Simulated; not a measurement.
# Response to strain in GeSe

Base system: GeSe in the GeS type structure (space group Pnma, No. 62; layered, stacked along the Cartesian x axis).

```
GeSe
1.0
   10.51975     0.00000     0.00000
    0.00000     3.82370     0.00000
    0.00000     0.00000     4.14287
Ge Se
4 4
Direct
  0.61626   0.75000   0.59745
  0.88374   0.25000   0.09745
  0.38374   0.25000   0.40255
  0.11626   0.75000   0.90255
  0.35696   0.75000   0.99218
  0.14304   0.25000   0.49218
  0.64304   0.25000   0.00782
  0.85696   0.75000   0.50782
```

Cartesian axes are those of the cell as printed.

Strains are applied to the cell and any free atomic positions relax; under biaxial strain the out-of-plane vector relaxes too; under stress the whole cell relaxes.

Level of theory: PBEsol-D3(BJ)/PAW, spin-orbit coupling left out.

Notes on the quantities. pressure: mean of the normal stresses, compression positive.

```csv
case,smallest direct gap,shortest interatomic distance,band gap,pressure
base,0.61 eV,2.559 Å,0.11 eV,0.00 GPa
"biaxial strain −1.92 %, plane normal [001], relaxed out of plane",0.67 eV,2.552 Å,0.29 eV,1.00 GPa
"biaxial strain −0.80 %, plane normal [001], relaxed out of plane",0.63 eV,2.561 Å,0.16 eV,0.40 GPa
isotropic strain +0.61 %,0.61 eV,2.560 Å,0.21 eV,-0.47 GPa
isotropic strain +2.34 %,0.65 eV,2.552 Å,0.49 eV,-0.27 GPa
"uniaxial stress, 1 GPa tension along x",–,2.563 Å,zero,–
```

Beyond what the load breaks, stability against distortions was not tested. All final runs are without spin polarisation. Gaps under 0.05 eV, about the width of the smearing, are given as zero. The program warned that a D3 coordination switch lies within reach, so dispersion energies are less smooth here. A zero or small gap of GeSe can be the functional's error rather than a property of the material.
